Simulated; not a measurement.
Start of a relaxation of rock-salt TiN (0 0 1) on zinc-blende GaAs (0 0 1) (film strained to the substrate, faces as cut), prepared with a machine-learned potential:

```
CELL_PARAMETERS angstrom
      4.06279     0.00000     0.00073
      0.00000     4.06279     0.00016
      1.69825     1.01689    30.40916
ATOMIC_POSITIONS crystal
  As 0.96679 0.47809 0.08824
  As 0.88371 0.43022 0.27908
  As 0.42342 0.95414 0.18351
  As 0.80481 0.38179 0.46874
  As 0.34391 0.90600 0.37451
  Ga 0.94224 0.96541 0.13783
  Ga 0.49104 0.49098 0.04308
  Ga 0.86391 0.91830 0.32671
  Ga 0.40368 0.44216 0.23134
  Ga 0.78058 0.87313 0.51344
  Ga 0.32514 0.39458 0.41986
  N  0.88804 0.66682 0.66826
  N  0.38867 0.16615 0.66791
  N  0.41751 0.68250 0.59802
  N  0.91947 0.18519 0.59812
  N  0.82671 0.62945 0.81569
  N  0.32659 0.12945 0.81543
  N  0.35724 0.64741 0.74274
  N  0.85735 0.14774 0.74288
  N  0.76519 0.59285 0.96084
  N  0.26281 0.09263 0.96033
  N  0.29572 0.61061 0.89005
  N  0.79470 0.11069 0.89077
  Ti 0.38750 0.66584 0.66983
  Ti 0.88769 0.16627 0.66988
  Ti 0.91929 0.68485 0.59657
  Ti 0.41970 0.18328 0.59649
  Ti 0.32665 0.62936 0.81587
  Ti 0.82638 0.12935 0.81604
  Ti 0.85736 0.64782 0.74247
  Ti 0.35754 0.14757 0.74234
  Ti 0.26402 0.59310 0.96135
  Ti 0.76265 0.09209 0.96239
  Ti 0.79624 0.61116 0.88866
  Ti 0.29588 0.11108 0.88849
```

The numbers are results of PBE (plane waves to 420 eV, PAW), not measurements. Spin–orbit coupling is left out; the runs are not spin-polarised. Its k-point mesh 8×8×1, Fermi–Dirac width 0.05 eV.

Held fixed: cell quantities a, b, gamma; free forces relaxed under 0.04 eV/Å.

### Question
What does it relax into, and how much energy is released?

### Answer
The energy falls by 1.032 eV, and the end has space group P1.

```
CELL_PARAMETERS angstrom
      4.06278    -0.00003    -0.00975
     -0.00003     4.06271    -0.02601
      1.61985     0.82101    30.29766
ATOMIC_POSITIONS crystal
  As 0.79067 0.30312 0.08873
  As 0.71775 0.27826 0.28000
  As 0.25350 0.79383 0.18513
  As 0.64106 0.24863 0.47140
  As 0.18356 0.76348 0.37488
  Ga 0.77169 0.79589 0.13766
  Ga 0.30721 0.49703 0.04537
  Ga 0.70130 0.77113 0.32744
  Ga 0.23582 0.28664 0.23257
  Ga 0.83265 0.74195 0.51309
  Ga 0.15945 0.25618 0.42236
  N  0.95093 0.71729 0.67142
  N  0.45140 0.21738 0.67063
  N  0.47725 0.72852 0.59823
  N  0.97898 0.22851 0.59893
  N  0.89616 0.69523 0.81445
  N  0.39614 0.19540 0.81412
  N  0.42341 0.70634 0.74284
  N  0.92308 0.20615 0.74338
  N  0.84135 0.67400 0.95800
  N  0.34084 0.17227 0.95963
  N  0.36876 0.68465 0.88619
  N  0.86865 0.18468 0.88666
  Ti 0.45108 0.71739 0.67095
  Ti 0.95130 0.21735 0.67094
  Ti 0.97893 0.72838 0.59972
  Ti 0.47671 0.22784 0.60302
  Ti 0.39615 0.69517 0.81452
  Ti 0.89567 0.19511 0.81549
  Ti 0.92300 0.70619 0.74340
  Ti 0.42393 0.20657 0.74145
  Ti 0.34149 0.67431 0.95783
  Ti 0.84278 0.17394 0.95437
  Ti 0.86907 0.68481 0.88568
  Ti 0.36840 0.18446 0.88727
```
